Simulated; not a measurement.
Short convergence ladders for LuCd (Pm-3m, 2 atoms in the cell)

```xyz
2
Lattice="3.6228 0.0000 0.0000 0.0000 3.6228 0.0000 0.0000 0.0000 3.6228" Properties=species:S:1:pos:R:3 pbc="T T T"
Lu     1.8114     1.8114     1.8114
Cd     0.0000     0.0000     0.0000
```

Base method: LDA (PW92), default PAW files made with PBE (plane waves).

Base settings: basis.ecutwfc = 420 eV; kpoints.mp_grid.grid = 9 9 9; hamiltonian.xc = lda; hamiltonian.pseudopotentials = {kind: paw} (the program's default PAW files); scf.occupations.method = fermi_dirac; scf.occupations.width = 0.1 eV.

Core times come from one kind of shared machine, to one figure; runs under 30 s give none.

**Zone-centre phonons against the cutoff**

In this ladder: phonons.method = dfpt.

The mesh stays at the base's, so the ladder's end is converged at best in this setting alone.

Frequencies are those of the unrelaxed cell, without the LO-TO term of polar crystals.

Only quantities that move along the ladder and can be compared are tabulated.

| basis.ecutwfc | highest zone-centre frequency (cm⁻¹) | core time / last (rough) |
|---|---|---|
| 210 eV | 52.0 | – |
| 250 eV | 115.1 | – |
| 295 eV | 109.8 | 0.5 |
| 355 eV | 106.6 | – |
| 420 eV | 106.9 | 0.6 |
| 505 eV | 106.9 | – |
| 630 eV | 106.9 | 1 |

Coarsest basis.ecutwfc that holds the highest zone-centre frequency within 5 cm⁻¹ of the last step, with all finer ones: 295 eV; the step before is off by 8.2 cm⁻¹.

**Zone-centre phonons against the mesh**

In this ladder: phonons.method = dfpt.

Frequencies are those of the unrelaxed cell, without the LO-TO term of polar crystals.

Only quantities that move along the ladder and can be compared are tabulated.

| kpoints.mp_grid.grid | highest zone-centre frequency (cm⁻¹) | core time / last (rough) |
|---|---|---|
| 3 3 3 | 112.8 | – |
| 4 4 4 | 101.9 | – |
| 5 5 5 | 103.3 | – |
| 6 6 6 | 106.7 | – |
| 7 7 7 | 108.3 | – |
| 11 11 11 | 106.7 | 0.06 |
| 13 13 13 | 106.9 | 0.09 |
| 17 17 17 | 106.9 | 0.2 |
| 21 21 21 | 106.9 | 1 |

Coarsest kpoints.mp_grid.grid that holds the highest zone-centre frequency within 1 cm⁻¹ of the last step, with all finer ones: 9 9 9, the base mesh, which gives 106.9 cm⁻¹ (the 420 eV row of the cutoff ladder); 7 7 7 is off by 1.4 cm⁻¹.

**The force threshold of a relaxation**

On LuCd (P4mm, 2 atoms in the cell): one atom moved by 0.15 angstrom.

In this ladder: relax = atoms.

The mesh stays at the base's, so the ladder's end is converged at best in this setting alone.

Only quantities that move along the ladder and can be compared are tabulated.

| relax.f_tol | free energy less the last step's (meV/atom) | largest force left (eV/Å) | relaxation steps |
|---|---|---|---|
| 0.2 eV/Å | 0.66 | 0.0870 | 2 |
| 0.1 eV/Å | 0.66 | 0.0869 | 3 |
| 0.05 eV/Å | 0.00 | 0.0000 | 3 |
| 0.03 eV/Å | 0.00 | 0.0000 | 3 |
| 0.02 eV/Å | 0.00 | 0.0000 | 4 |
| 0.01 eV/Å | 0.00 | 0.0000 | 4 |
| 0.005 eV/Å | 0.00 | 0.0000 | 4 |
| 0.002 eV/Å | 0.00 | 0.0001 | 4 |
| 0.001 eV/Å | 0.00 | 0.0001 | 4 |

Coarsest relax.f_tol that holds the free energy within 0.2 meV/atom of the last step, with all finer ones: 0.05 eV/Å; the step before is off by 0.66 meV/atom.

Coarsest relax.f_tol that holds the largest force left within 0.005 eV/Å of the last step, with all finer ones: 0.05 eV/Å; the step before is off by 0.087 eV/Å.

Two neighbours can agree and both be off: 0.2 eV/Å and 0.1 eV/Å differ by 0.00 meV/atom in the free energy, yet lie about 0.66 meV/atom from the last step.

On the base run: the starting cell comes from a database of computed structures (which also holds hypothetical and non-ambient phases and stackings), without a prior relaxation at this level. Its lattice was rescaled by up to half a per cent. In the base run, with a pressure of about -4 GPa the cell is away from its equilibrium volume at this level.

Keys are those of the program.
